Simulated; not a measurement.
Band offset of SrTe/BaS (001) on BaS by the potential line-up, from a (001) superlattice of 6 layers of SrTe and 6 of BaS (both in the rock salt type), in-plane lattice that of BaS; the cell holds Sr6Te6Ba6S6. Offsets are the edge of BaS less that of SrTe.

Levels used, each named beside its values: PBE (plane waves to 420 eV, PAW); r2SCAN (plane waves to 500 eV, PAW); HSE06 (plane waves to 420 eV, PAW). Geometries and values that name no level are of the first. Spin–orbit coupling is left out; with elements this heavy it can move edges by tenths of an eV. Its k-point mesh 5×5×1, Fermi–Dirac width 0.01 eV. HSE06 ran on meshes of its own (5×5×3); its edges and gaps are taken over the mesh and over extra points off it, mostly where PBE has its edges.

| quantity (eV) | SrTe | BaS |
|---|---|---|
| valence edge over the bulk's mean potential (HSE06) | 2.065 | 1.219 |
| conduction edge over the same (HSE06) | 4.335 | 4.360 |

In the superlattice the mean electrostatic potential energy in BaS lies -0.609 eV against that in SrTe (PBE).

Q: Work out the offsets and the type of alignment.

A: Valence: 1.219 − (2.065) + (-0.609) = -1.46 eV. Conduction: 4.360 − (4.335) + (-0.609) = -0.58 eV. The junction is type II (staggered).
